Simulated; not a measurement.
System: ZrSiO4 (I4₁/amd, No. 141). Method: r²SCAN (PAW).

Numerical settings: plane-wave cutoff 500 eV, 10×10×10 k mesh, Fermi–Dirac smearing 0.05 eV, scalar-relativistic PAW data made under PBE.

Cell (relaxed at this level):

ZrO4Si is modelled in the tetragonal space group I4₁/amd, origin choice 1 (No. 141), Pearson symbol tI24. Cell: a = 6.6238 Å, b = 6.6238 Å, c = 5.9888 Å, α = 90.00°, β = 90.00°, γ = 90.00°. Zr on 4a has 4 O at 2.136 Å and 4 O at 2.276 Å. Si on 4b has 4 O at 1.624 Å (tetrahedral). O on 16h has 1 Si at 1.624 Å and 1 Zr at 2.136 Å and 1 Zr at 2.276 Å. (Neighbours: up to the widest gap in distance over summed covalent radii, below 1.35, at either atom; cation-cation and far metal-metal contacts left out.)
(The calculation used a cell of 12 atoms; values per cell refer to that cell.)

### Question
Estimate the band gap that the calculation returns.

### Answer

- band gap = 5.24 eV (on the SCF k mesh)

Measured, for comparison: band gap 6 eV (temperature not stated, no zero-point or thermal correction, experimental value as cited; as tabulated in Pruneda and Artacho (2005), arXiv:cond-mat/0410737).

Spin–orbit coupling is not included.
